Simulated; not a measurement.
Take As in the A7 type structure (space group R-3m, No. 166; a = 3.7611 Å, c = 10.7335 Å (hexagonal axes)) as the base.

Method: Kohn–Sham DFT with the r2SCAN+rVV10 functional, run with PAW and 500 eV plane waves, no SOC.

Its layers were stacked anew by a set shift, and the cell and atoms relaxed. Results:

```tsv
quantity	base	after
gap between layers	–	2.30 Å
shortest interatomic distance	2.517 Å	2.517 Å
layer repeat distance	–	3.58 Å
energy relative to the base (σ→0)	0.00 eV/atom	0.00 eV/atom
```

Task: Which of these stackings matches the results? The in-plane axes a₁ and a₂ are 60° apart, and each layer's upper atoms are displaced by (a₁+a₂)/3 from its lower ones.
A. two layers a cell, second shifted by (a₁+a₂)/3, start P-3m1
B. one layer a cell, next layer shifted by 2(a₁+a₂)/3, start R-3m
C. one layer a cell, next layer shifted by (a₁+a₂)/3, start R-3m

Result: B, one layer a cell, next layer shifted by 2(a₁+a₂)/3, start R-3m. This is A7's own stacking, so the relaxation returns the base structure. In the other two, atoms of neighbouring layers sit right above one another. For comparison, the gap between layers in the other runs: two layers a cell, second shifted by (a₁+a₂)/3, start P-3m1 gives 4.00 Å (the wider of its two gaps); one layer a cell, next layer shifted by (a₁+a₂)/3, start R-3m gives 4.03 Å.

No symmetry-breaking start was tried, so stability is untested.
